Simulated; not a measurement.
Output of an unnamed-code run (abridged):

```
WARN the atoms were moved onto the symmetric positions of the space group found under crystal.symmetry.tolerance 1.0e-5 (fractional …
WARN basis.ecutwfc = 420 eV, the default
Pseudopotentials: kind: paw
Pseudopotential: Sc, paw, valence charge 11
Crystal: 2 atoms, lattice volume = 50.945 Å³
Basis set: ecut = 420 eV, 989 PW (Γ), exchange–correlation on 48×48×72 points (8 copies of the dense FFT grid, shifted against one another)
Bands: 16, of which v1, the nominal top of the filled ones, is band 11 counted from 1 (10 counted from 0)
Symmetry: 24 space group operations
Space group: P63/mmc (ITA 194), of the structure as read, at distance tolerance 3.7e-5 Å
Magnetic group: BNS 194.263 (UNI 1493), of the structure as read, at distance tolerance 3.7e-5 Å
k-points: 36 of 405
PAW frozen core: Sc, regenerated for the run's functional, and the local potential with it
Initial density: superposition of atomic densities (chi_scale 0.1, normalization cell)
Starting moments: Σ|m| = 2 μB on 2 of 2 sites
Initial wavefunctions: pseudopotential atomic-orbital guess
Eigensolver: davidson
Functional: x = pbesol(κ = 0.804, μ = 0.12345679012345678), c = pbesol(β = 0.046)
iter 1 solved again at ethr=2.00e-3 eV; its pass at ethr=3.10e-3 eV (dr2=4.39e-1 eV) is discarded
SCF iter   1: F=—  HF=-4223.067805 eV  |F-HF|=—  |Δ(HF+E_count)|=         —  Δρ=4.18e-2 (↑4.18e-2 ↓2.14e-2)  dr2=4.39e-1  dr2_m=4.45e-1  M=0.650 μB ∫|m|=0.650 μB  β_m=0.30  ethr=2.00e-3  ⟨swp⟩=1.0  Hψ=5856  notcnv=0
Mixer restart at iter 1: flushing history
all-band conjugate gradients solve this SCF's bands
preconditioner: auto → Kerker (q_TF=auto, 2.372 Å⁻¹)
spin=Collinear: Kerker preconditioning applied to the charge; magnetization (m = ρ↑ − ρ↓) channel mixes plain (no charge-response kernel on spin).
SCF iter   2: F=—  HF=-4222.862758 eV  |F-HF|=—  |Δ(HF+E_count)|=   2.05e-1  Δρ=2.91e-2 (↑2.91e-2 ↓1.61e-2)  dr2=2.14e-1  dr2_m=2.26e-1  M=0.625 μB ∫|m|=0.625 μB  β_m=0.65  ethr=1.99e-3  ⟨swp⟩=2.0  Hψ=1519  notcnv=0
SCF iter   3: F=—  HF=-4222.716818 eV  |F-HF|=—  |Δ(HF+E_count)|=   1.46e-1  Δρ=2.45e-3 (↑1.81e-3 ↓2.45e-3)  dr2=3.52e-3  dr2_m=8.79e-4  M=0.513 μB ∫|m|=0.513 μB  β_m=0.82  ethr=9.71e-4  ⟨swp⟩=3.0  Hψ=2229  notcnv=0
SCF iter   4: F=—  HF=-4222.722874 eV  |F-HF|=—  |Δ(HF+E_count)|=   6.06e-3  Δρ=4.81e-4 (↑4.43e-4 ↓4.81e-4)  dr2=1.09e-4  dr2_m=6.88e-5  M=0.458 μB ∫|m|=0.458 μB  β_m=0.91  ethr=1.60e-5  ⟨swp⟩=2.4  Hψ=2011  notcnv=0
SCF iter   5: F=—  HF=-4222.723190 eV  |F-HF|=—  |Δ(HF+E_count)|=   3.16e-4  Δρ=4.44e-4 (↑3.80e-4 ↓4.44e-4)  dr2=1.32e-5  dr2_m=7.67e-5  M=0.424 μB ∫|m|=0.424 μB  β_m=0.95  ethr=4.94e-7  ⟨swp⟩=2.9  Hψ=1896  notcnv=0
SCF iter   6: F=—  HF=-4222.723518 eV  |F-HF|=—  |Δ(HF+E_count)|=   3.29e-4  Δρ=3.89e-4 (↑3.89e-4 ↓3.62e-4)  dr2=3.30e-6  dr2_m=6.47e-5  M=0.380 μB ∫|m|=0.380 μB  β_m=0.98  ethr=6.01e-8  ⟨swp⟩=2.0  Hψ=1982  notcnv=0
SCF iter   7: F=—  HF=-4222.724316 eV  |F-HF|=—  |Δ(HF+E_count)|=   7.98e-4  Δρ=2.23e-4 (↑1.83e-4 ↓2.23e-4)  dr2=9.71e-6  dr2_m=1.72e-5  M=0.221 μB ∫|m|=0.221 μB  β_m=0.99  ethr=1.50e-8  ⟨swp⟩=3.0  Hψ=2253  notcnv=0
SCF iter   8: F=—  HF=-4222.724667 eV  |F-HF|=—  |Δ(HF+E_count)|=   3.51e-4  Δρ=6.46e-5 (↑4.76e-5 ↓6.46e-5)  dr2=6.24e-6  dr2_m=3.22e-7  M=0.020 μB ∫|m|=0.020 μB  β_m=0.99  ethr=1.50e-8  ⟨swp⟩=3.1  Hψ=2316  notcnv=0
SCF iter   9: F=—  HF=-4222.724667 eV  |F-HF|=—  |Δ(HF+E_count)|=   4.16e-7  Δρ=2.23e-5 (↑2.23e-5 ↓1.75e-5)  dr2=4.22e-7  dr2_m=1.18e-7  M=0.019 μB ∫|m|=0.019 μB  β_m=1.00  ethr=1.50e-8  ⟨swp⟩=2.4  Hψ=1892  notcnv=0
SCF iter  10: F=—  HF=-4222.724669 eV  |F-HF|=—  |Δ(HF+E_count)|=   1.96e-6  Δρ=8.58e-6 (↑8.58e-6 ↓7.93e-6)  dr2=3.84e-8  dr2_m=2.62e-8  M=0.009 μB ∫|m|=0.009 μB  β_m=1.00  ethr=1.92e-9  ⟨swp⟩=2.1  Hψ=1962  notcnv=0
SCF iter  11: F=—  HF=-4222.724670 eV  |F-HF|=—  |Δ(HF+E_count)|=   5.32e-7  Δρ=1.85e-6 (↑1.84e-6 ↓1.85e-6)  dr2=3.65e-9  dr2_m=7.84e-10  M=0.002 μB ∫|m|=0.002 μB  β_m=1.00  ethr=1.75e-10  ⟨swp⟩=3.0  Hψ=2200  notcnv=0
SCF iter  12: F=—  HF=-4222.724670 eV  |F-HF|=—  |Δ(HF+E_count)|=   1.68e-8  Δρ=3.01e-7 (↑2.67e-7 ↓3.01e-7)  dr2=6.22e-11  dr2_m=2.25e-11  M=0.000 μB ∫|m|=0.000 μB  β_m=1.00  ethr=1.66e-11  ⟨swp⟩=2.3  Hψ=2023  notcnv=0
SCF iter  13: F=-4222.724670 eV  HF=-4222.724670 eV  |F-HF|=9.09e-13  |Δ(HF+E_count)|=  5.83e-10  Δρ=5.64e-8 (↑5.64e-8 ↓4.21e-8)  dr2=3.18e-12  dr2_m=4.37e-13  M=0.000 μB ∫|m|=0.000 μB  ethr=1.00e-12  ⟨swp⟩=1.1  Hψ=3527  notcnv=0
SCF 1 converged in 13 iterations: F = -4222.724670 eV  dr2 = 3.18e-12
WARN: the starting moments were not kept: the SCF closed with an absolute magnetisation of 4.3e-5 μB, where they sum to 2 μB in size (2 sites) …
SCF converged after 13 iterations
Magnetization: 0.0000 μB (11.0000 up, 11.0000 down)
Absolute magnetization: 0.0000 μB (∫|ρ↑−ρ↓|, with the PAW one-centre terms)
Spin contamination: 0.0000 ħ² per cell (⟨S²⟩ above its minimum at these occupations)
Per-site moments (μB) at R_I (Å): [(1.440470186519245e-5, 1.3588082004091893), (1.440470186501312e-5, 1.3588082004091893)]
Free energy (F): -4222.724670 eV
Harris-Foulkes:  -4222.724670 eV  (|F-HF|=9.09e-13)
Internal energy: -4222.638166 eV  (E = F + TS)
E sigma→0 (E₀):  -4222.681418 eV
Entropy (-TS):   -0.086504 eV (-43.252 meV/atom)
Fermi energy:    8.788836 eV
--- Per-component energies (eV) ---
  E_band       = -346.916112
  E_kinetic    = 518.715235
  E_local      = -1713.849487  (includes V_loc(G=0)·N_el)
  E_nonlocal   = 168.285881
  E_hartree    = 583.319052
  E_xc         = -205.284256
  E_vxc        = -255.223994  (∫ρ·V_xc dr)
  E_paw        = -1863.819959  (= ΣΔE_a)
  E_vpaw       = -231.481920  (= ΣTr[D̂ρ^β])
  E_aug_tail   = 0.000022  (compensation charges beyond the density's cutoff)
  E_ewald      = -1710.262703
  E_core_change = 0.258050  (= ΣΔE_core)
  E_smearing   = -0.086504  (= −TS)
  E_closure    = -0.000000  (closes the sum)
  Σ components = -4222.724670   (vs F -4222.724670, Δ=0.00e0)
--- Forces (eV/Å), atoms counted from 1 ---
  atom   1  Sc    -0.00000000     0.00000000     0.00000000
  atom   2  Sc     0.00000000     0.00000000     0.00000000
  max |Σ_I F_I| component: 3.70e-17 eV/Å
--- Stress (GPa, compression-positive) ---
       -2.739092      -0.000000       0.000000
       -0.000000      -2.739092      -0.000000
        0.000000      -0.000000      -5.222015
  P = ⅓ Tr σ = -3.5667 GPa (-35.667 kbar)
  The stress holds the Pulay correction. Without it, at fixed plane waves, as pw.x and ABINIT print it: P = -3.5774 GPa
--- Band table (eV; the first three rows and the last of 72) ---
  k-point 0 ↑: bands = ["-40.5088", "-40.4550", "-19.3847", "-19.0757", "-19.0757", "-19.0262", "-19.0262", "-19.0213", "3.7136", "7.1053", "9.0665", "10.3672", "10.3672", "10.3748", "10.7425", "10.7425"]
  k-point 1 ↑: bands = ["-40.5037", "-40.4602", "-19.3510", "-19.0710", "-19.0710", "-19.0570", "-19.0310", "-19.0310", "3.9603", "6.6704", "9.1105", "10.2187", "10.2993", "10.2993", "10.6266", "10.6266"]
  k-point 2 ↑: bands = ["-40.4903", "-40.4737", "-19.2617", "-19.1494", "-19.0586", "-19.0586", "-19.0434", "-19.0434", "4.6596", "5.6704", "9.3853", "9.8257", "10.2790", "10.2790", "10.4109", "10.4109"]
  k-point 35 ↓: bands = ["-40.4443", "-40.4443", "-19.3048", "-19.3048", "-19.2515", "-19.2174", "-19.0916", "-19.0916", "8.3843", "8.4427", "8.5680", "8.5680", "9.1484", "9.1484", "10.8603", "11.2923"]
```

The structure:

```xyz
2
Lattice="3.3113 0.0000 0.0000 -1.6556 2.8677 0.0000 0.0000 0.0000 5.3651" Properties=species:S:1:pos:R:3 pbc="T T T"
Sc     0.0000     1.9118     1.3413
Sc     1.6556     0.9559     4.0238
```
Moments meant for the start (each program seeds them in its own way; μB, in the order of the atoms Sc Sc): 1.0 1.0.

Write an input that gives this output.

Other spellings and defaults could give the same log, and not every line can be read from it. The input that was run (DFT, PBEsol, plane waves, default PAW files made with PBE):

Unnamed-code input:
```yaml
# Sc
crystal:
  lattice:
    - [3.31129600, 0.00000000, 0.00000000]
    - [-1.65564800, 2.86766700, 0.00000000]
    - [0.00000000, 0.00000000, 5.36509900]
  atoms:
    - { symbol: Sc, position: [0.33333300, 0.66666700, 0.25000000], spin: 1.0 }
    - { symbol: Sc, position: [0.66666700, 0.33333300, 0.75000000], spin: 1.0 }
kpoints:
  mp_grid: { grid: [9, 9, 5] }
hamiltonian:
  xc: pbesol
  pseudopotentials: { kind: paw }
magnetization:
  spin_polarized: true
scf:
  occupations: { method: gaussian, width: 0.2 }
output:
  forces: true
  eigenvalues: true
  stress: true
```

The starting cell comes from a database of computed structures (which also holds hypothetical and non-ambient phases and stackings), without a prior relaxation at this level. Its lattice was rescaled by a random factor within 2.5 % of one. The starting moments vanished: the run ended non-magnetic. The program warned that a starting moment was not kept. With a pressure of about -4 GPa the cell is away from its equilibrium volume at this level. The unnamed code's pressure includes its estimate of the finite-basis (Pulay) stress.

The unnamed code is a quantum-chemistry and plane-wave program.
